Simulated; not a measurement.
Band offset of KTaO3/NaTaO3 (001) on KTaO3 by the potential line-up, from a (001) superlattice of 4 unit cells of KTaO3 and 4 of NaTaO3 (both in the cubic perovskite type), in-plane lattice that of KTaO3; the first cation plane of NaTaO3 is replaced by that of KTaO3, so both interfaces are alike; the cell holds K5O24Ta8Na3 (NaTaO3 held in this type, which need not be the stable form; untilted and non-polar, as the cell's symmetry holds it, where a distortion can lie lower). Offsets are the edge of NaTaO3 less that of KTaO3.

Methods: PBE (plane waves to 420 eV, PAW); HSE06 (plane waves to 420 eV, PAW). Geometries and values that name no level are of the first. Spin–orbit coupling is left out; the runs are not spin-polarised; PBE gaps are too small against experiment. Its k-point mesh 6×6×1, Fermi–Dirac width 0.01 eV. HSE06 ran on meshes of its own (5×5×5); its edges and gaps are taken over the mesh and over extra points off it, mostly where PBE has its edges.

```csv
quantity (eV),KTaO3,NaTaO3
valence edge over the bulk's mean potential (HSE06),2.651,2.183
conduction edge over the same (HSE06),6.117,5.738
```

In the superlattice the mean electrostatic potential energy in NaTaO3 lies +0.550 eV against that in KTaO3 (PBE).

Q: Work out the offsets and the type of alignment.

A: Valence: 2.183 − (2.651) + (+0.550) = +0.08 eV. Conduction: 5.738 − (6.117) + (+0.550) = +0.17 eV. The junction is type II (staggered).
